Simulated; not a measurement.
# Cu: biaxial strain −0.98 %, plane normal [111], relaxed out of plane

Consider Cu in the fcc (Cu type) structure (space group Fm-3m, No. 225; a = 3.6290 Å; relaxed with 0.1 eV smearing). Axes: x, y, z lie along the cube axes.

Perturbation: compressive biaxial strain of 0.98 % in the plane normal to [111], as in epitaxy on a mismatched substrate; the out-of-plane cell vector and the atoms relax.

All numbers come from PBE (PAW, without spin-orbit coupling), earlier PAW set. Γ-centred 31×31×31 mesh, Fermi–Dirac width 0.1 eV.

Volume per atom: 11.80 Å³ (base 11.95 Å³)
Space group: R-3m (No. 166) (base Fm-3m (No. 225))
Shortest interatomic distance: 2.541 Å (base 2.566 Å)
Energy relative to the base (free energy F): +2.0 meV/atom
Pressure (mean of the normal stresses, compression positive): 1.9 GPa (base 0.0 GPa)
Band gap: zero (base zero)
Out-of-plane strain: +0.71 %
Ratio −ε⊥/ε∥: 0.73
Mean in-plane stress (compression positive): +2.8 GPa

No phonon test of stability was made. The final runs are not spin-polarised.
